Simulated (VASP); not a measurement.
Lattice constant a of rock-salt oxides and chalcogenides of divalent metals: LDA against PBE

VASP (plane waves, PAW); cells keep the symmetry of their structure type. Static lattice, each level at its own minimum.

Here x stands for PBE a and y for LDA less PBE.

| solid | PBE a (Å) | LDA less PBE (Å) | cut-off (eV) |
|---|---|---|---|
| CdO | 4.784 | ? | 520 |
| MgSe | 5.505 | -0.121 | 520 |
| BaO | 5.617 | -0.135 | 520 |
| CaSe | 5.966 | -0.164 | 520 |
| PbSe | 6.217 | -0.172 | 520 |
| SnTe | 6.407 | -0.172 | 520 |
| BaS | 6.457 | -0.154 | 520 |
| BaTe | 7.089 | -0.194 | 520 |

Question: Fit y against x with a straight line, and predict the withheld value at x = 4.784.

Answer: With u = x - 6.2, the rows have u = -0.6950, -0.5830, -0.2340, 0.0170, 0.2070, 0.2570, 0.8890. Means: u -0.020286, y -0.1589. About the means, the sum of products is -0.071954 and the sum of squares of u is 1.7743; the slope is their ratio. Least squares gives y = -0.1597 - 0.04055·u. Residuals (row less fit): 0.0105, 0.0011, -0.0138, -0.0116, -0.0039, 0.0161, 0.0017; standard error 0.0120 (degrees of freedom: 5). The slope is -0.0406 with a standard error of 0.0090. At the withheld row, u = -1.4160, so y = -0.1597 - 0.04055 × (-1.4160) = -0.1023 Å. The calculation gives -0.128 Å, 0.0257 Å below the prediction (35.2 % of the range of y in the table). The row lies outside the fitted rows, so this is an extrapolation. From the scatter of the fitted rows alone, a prediction at this place has a standard error of 0.0179 Å, so the miss is 1.4 times that.

SnTe stands in this structure, which distorts at low temperature. The rows are a random draw from the solids of this series computed here; series whose standard error about the line passes 12 to 30 % of the range of y, or with no trend, aren't shown in this form.
